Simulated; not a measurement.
## Element substitutions in SiC

Base system: SiC in the zinc blende structure (space group F-43m, No. 216).

```
CELL_PARAMETERS angstrom
      0.00000     2.18986     2.18986
      2.18986     0.00000     2.18986
      2.18986     2.18986     0.00000
ATOMIC_POSITIONS crystal
  C  0.75000 0.75000 0.75000
  Si 0.00000 0.00000 0.00000
```

Each row replaces one element on all its sites; cell and atoms are relaxed.

Levels (PAW, earlier PAW set): PBE (420 eV, spin-orbit coupling left out); r2SCAN (500 eV, no spin-orbit coupling).

The base cell above is that of PBE; each level relaxes its own structures.

| case | lattice parameter a, PBE | lattice parameter a, r2SCAN |
|---|---|---|
| C → Pb | 11.876 bohr | 11.734 bohr |
| Si → Mg | 9.572 bohr | 9.524 bohr |
| Si → Pb | 10.109 bohr | 10.018 bohr |

PBE lies above r2SCAN in every row, by 0.047 bohr to 0.142 bohr. They put the cases in the same order.

No phonon test of stability was made. As relaxed here, PbSi, MgC and PbC are hypothetical phases, not in the database extracts checked. The final runs are not spin-polarised.
